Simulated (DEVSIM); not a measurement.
Device: Al/Ta2O5/p-Si capacitor, at 300 K.

| layer (left to right) | material | thickness (nm) | Na (cm⁻³) |
|---|---|---|---|
| 1 | Ta2O5 | 15.0 | - |
| 2 | Si | 4100 | 2e15 |

Metal gate on the left, work function 4.1 eV. Fixed charge at the semiconductor interface -3.3e11 cm⁻² (in units of +e); no interface traps.

Constants are typed, rounded textbook-type inputs, not results; the design itself was drawn at random and stands for no fabricated device. Values at 300 K.

```tsv
parameter	Ta2O5	Si
gap (eV)	4.4	1.124
affinity (eV)	3.3	4.05
permittivity	24	11.7
Nc (cm⁻³)	-	2.86e19
Nv (cm⁻³)	-	3.1e19
```

Model (solved in DEVSIM): 1D Poisson equation in equilibrium, Boltzmann statistics, complete ionisation; no quantum confinement or tunnelling. Metal contacts follow the ideal Schottky-Mott rule: no Fermi-level pinning, no interface dipoles.

Problem. Give the band bending (positive: bands bend down) and minority sheet density.

Solution. 
| Vg (V) | ψs (V) | minority carriers (cm⁻²) |
|---|---|---|
| -1.4 | -0.249 | < 1e8 |
| -1.1 | -0.192 | < 1e8 |
| -0.8 | -0.012 | < 1e8 |
| -0.5 | 0.278 | < 1e8 |
| -0.2 | 0.574 | 3.6e8 |
| 0.1 | 0.801 | 6.3e11 |
| 0.4 | 0.869 | 2.7e12 |
